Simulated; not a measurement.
**PbTiO3, response to strain**

Take PbTiO3 in the cubic perovskite structure (space group Pm-3m, No. 221) as the base.

```yaml
crystal:
  lattice:
    - [3.96654, 0.00000, 0.00000]
    - [0.00000, 3.96654, 0.00000]
    - [0.00000, 0.00000, 3.96654]
  atoms:
    - { symbol: Pb, position: [0.00000, 0.00000, 0.00000] }
    - { symbol: Ti, position: [0.50000, 0.50000, 0.50000] }
    - { symbol: O, position: [0.00000, 0.50000, 0.50000] }
    - { symbol: O, position: [0.50000, 0.50000, 0.00000] }
    - { symbol: O, position: [0.50000, 0.00000, 0.50000] }
```

Cartesian axes are those of the cell as printed.

Strains are applied to the cell and any free atomic positions relax; under biaxial strain the out-of-plane vector relaxes too.

All numbers come from DFT with PBE, PAW potentials and a 420 eV plane-wave cutoff, no SOC, earlier PAW set.

Notes on the quantities. energy relative to the base: free energy F.

```json
[
 {"case": "base", "space group": "Pm-3m (No. 221)", "shortest interatomic distance": "1.983 Å", "band gap": "1.66 eV", "energy relative to the base": "0 meV/atom"},
 {"case": "biaxial strain +3.87 %, plane normal [110], relaxed out of plane", "space group": "Cmmm (No. 65)", "shortest interatomic distance": "___", "band gap": "___", "energy relative to the base": "___"},
 {"case": "isotropic strain −1.05 %", "space group": "Pm-3m (No. 221)", "shortest interatomic distance": "1.962 Å", "band gap": "1.63 eV", "energy relative to the base": "+6.9 meV/atom"},
 {"case": "isotropic strain −0.68 %", "space group": "Pm-3m (No. 221)", "shortest interatomic distance": "1.970 Å", "band gap": "1.64 eV", "energy relative to the base": "+2.9 meV/atom"},
 {"case": "isotropic strain +0.43 %", "space group": "Pm-3m (No. 221)", "shortest interatomic distance": "1.992 Å", "band gap": "1.68 eV", "energy relative to the base": "+1.1 meV/atom"},
 {"case": "isotropic strain +1.20 %", "space group": "Pm-3m (No. 221)", "shortest interatomic distance": "2.007 Å", "band gap": "1.69 eV", "energy relative to the base": "+8.4 meV/atom"},
 {"case": "uniaxial strain ε_yy = −0.35 %", "space group": "P4/mmm (No. 123)", "shortest interatomic distance": "1.976 Å", "band gap": "1.64 eV", "energy relative to the base": "+0.1 meV/atom"},
 {"case": "uniaxial strain ε_zz = −1.19 %", "space group": "P4/mmm (No. 123)", "shortest interatomic distance": "1.960 Å", "band gap": "1.60 eV", "energy relative to the base": "+1.6 meV/atom"}
]
```

### Question
What belongs in the blanks?

### Answer

- biaxial strain +3.87 %, plane normal [110], relaxed out of plane, shortest interatomic distance: 1.996 Å
- biaxial strain +3.87 %, plane normal [110], relaxed out of plane, band gap: 1.50 eV
- biaxial strain +3.87 %, plane normal [110], relaxed out of plane, energy relative to the base: +35 meV/atom

Spin-orbit coupling, missing from the scalar runs, can matter with Pb. No phonon test of stability was made. The final runs are not spin-polarised. Many cubic perovskites are stable only at high temperature; tilts and polar distortions were not tested. This is not the structure that PbTiO3 has at room temperature and ambient pressure.
